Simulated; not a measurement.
The starting structures come from a database of crystals and need not be the phases stable at ambient conditions.

 Where the default PAW files enter, the runs use the earlier of the program's two default sets.

By LDA and PBEsol, the system below comes out a metal.

```
CELL_PARAMETERS angstrom
      4.50065     0.00000     0.00000
     -2.25032     3.89768     0.00000
      2.25032     1.29923     0.91869
ATOMIC_POSITIONS crystal
  Al 0.00000 0.00000 0.00000
```

Space group of this cell: Im-3m, bcc (W type); aluminium's stable phase at ambient conditions is fcc. The cell is taken as given; by PBEsol its mean pressure is 2.1 GPa.

The current runs along the normal of the first two printed vectors, the (111) plane. G/A is the ballistic conductance per area, sampled on 24 × 24 k-points across the current and averaged over about 0.1 eV around the Fermi level; differences of 0.01 or so between runs are within the scatter of this sampling and show no trend. All runs by the program, plane waves and PAW, without spin-orbit coupling; the base is PBEsol.

```json
[
 {"run": "base", "mean pressure (GPa)": "2.1", "G/A, both spins (10¹⁵ S/m²)": "1.68"},
 {"run": "all lengths scaled by 0.98", "mean pressure (GPa)": "7.8", "G/A, both spins (10¹⁵ S/m²)": "1.68"},
 {"run": "all lengths scaled by 1.02", "mean pressure (GPa)": "-2.2", "G/A, both spins (10¹⁵ S/m²)": "1.66"},
 {"run": "lda in place of pbesol", "mean pressure (GPa)": "0.4", "G/A, both spins (10¹⁵ S/m²)": "1.71"},
 {"run": "lengths across the current scaled by 0.98, ions clamped", "mean pressure (GPa)": "5.8", "G/A, both spins (10¹⁵ S/m²)": "1.71"},
 {"run": "lengths along the current scaled by 1.03, ions clamped", "mean pressure (GPa)": "-0.1", "G/A, both spins (10¹⁵ S/m²)": "…"}
]
```

**Question.** Fill in the missing entries.

**Answer.** 
- lengths along the current scaled by 1.03, ions clamped, G/A, both spins (10¹⁵ S/m²): 1.69
